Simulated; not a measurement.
```yaml
crystal:
  lattice:
    - [4.39963, 0.00000, 0.00000]
    - [0.00000, 4.39963, 0.00000]
    - [0.00000, 0.00000, 45.12306]
  atoms:
    - { symbol: Ga, position: [0.00000, 0.00000, 0.00208] }
    - { symbol: Sb, position: [0.50000, 0.00000, 0.03653] }
    - { symbol: Ga, position: [0.50000, 0.50000, 0.07091] }
    - { symbol: Sb, position: [0.00000, 0.50000, 0.10528] }
    - { symbol: Ga, position: [0.00000, 0.00000, 0.13964] }
    - { symbol: Sb, position: [0.50000, 0.00000, 0.17399] }
    - { symbol: Ga, position: [0.50000, 0.50000, 0.20836] }
    - { symbol: Sb, position: [0.00000, 0.50000, 0.24272] }
    - { symbol: Ga, position: [0.00000, 0.00000, 0.27709] }
    - { symbol: Sb, position: [0.50000, 0.00000, 0.31146] }
    - { symbol: Ga, position: [0.50000, 0.50000, 0.34583] }
    - { symbol: Sb, position: [0.00000, 0.50000, 0.38020] }
    - { symbol: Ga, position: [0.00000, 0.00000, 0.41456] }
    - { symbol: Sb, position: [0.50000, 0.00000, 0.44892] }
    - { symbol: Ga, position: [0.50000, 0.50000, 0.48328] }
    - { symbol: Sb, position: [0.00000, 0.50000, 0.51764] }
    - { symbol: Ga, position: [0.00000, 0.00000, 0.55200] }
    - { symbol: Sb, position: [0.50000, 0.00000, 0.58638] }
    - { symbol: Ga, position: [0.50000, 0.50000, 0.62083] }
    - { symbol: Sb, position: [0.00000, 0.50000, 0.65499] }
    - { symbol: In, position: [0.00000, 0.00000, 0.69431] }
    - { symbol: Sb, position: [0.50000, 0.00000, 0.73333] }
    - { symbol: In, position: [0.50000, 0.50000, 0.77239] }
    - { symbol: Sb, position: [0.00000, 0.50000, 0.81146] }
    - { symbol: In, position: [0.00000, 0.00000, 0.85053] }
    - { symbol: Sb, position: [0.50000, 0.00000, 0.88959] }
    - { symbol: In, position: [0.50000, 0.50000, 0.92861] }
    - { symbol: Sb, position: [0.00000, 0.50000, 0.96792] }
```

All values below come from PBE (plane waves to 420 eV, PAW). Scalar-relativistic, without spin–orbit coupling; with elements this heavy it can move edges by tenths of an eV. Its k-point mesh 7×7×1, Fermi–Dirac width 0.01 eV.

Q: This cell holds two materials in layers. Name them, and give its gap.

A: A (001) superlattice of 10 double layers of GaSb and 4 of InSb (both in the zinc blende type), in-plane lattice that of GaSb; the cell holds Ga10Sb14In4.
The strain of bulk InSb held on this lattice, in plane and along the normal comes out as -6.24 %, then +6.20 % and the PBE gap of the superlattice over the mesh and listed points off it is under 0.05 eV.
